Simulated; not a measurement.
Consider BN in the zinc blende structure (space group F-43m, No. 216; a = 3.606 Å).

Now apply this change: full substitution N → I; the structure is relaxed again.

Levels (PAW): PBEsol (420 eV, no spin-orbit coupling); r2SCAN (500 eV, no spin-orbit coupling).

The geometry is relaxed with PBEsol.

```
Quantity               Result
--------------------  -------
PBEsol pressure       0.0 GPa
PBEsol band gap          zero
PBEsol gap character   absent
```

With r2SCAN at the same geometry, the electron mass comes out as 1.7 mₑ along k, 0.42 mₑ across (at X); the pressure goes from zero to 2.1 GPa; the band gap becomes 0.15 eV (PBEsol: zero); the gap character becomes indirect, W → X (PBEsol: absent).

Single points use the geometry relaxed with PBEsol. Their cutoffs differ, which shifts pressures a little. Spin-orbit coupling, missing from the scalar runs, can matter with I. Masses are band curvatures over ±0.01 Å⁻¹ around the edge. Along k means along the line from Γ to the band edge. No phonon test of stability was made. As relaxed here, BI is a hypothetical phase, not in the database extracts checked. The final runs are not spin-polarised. The zero or small gap of BI can change with the level of theory.
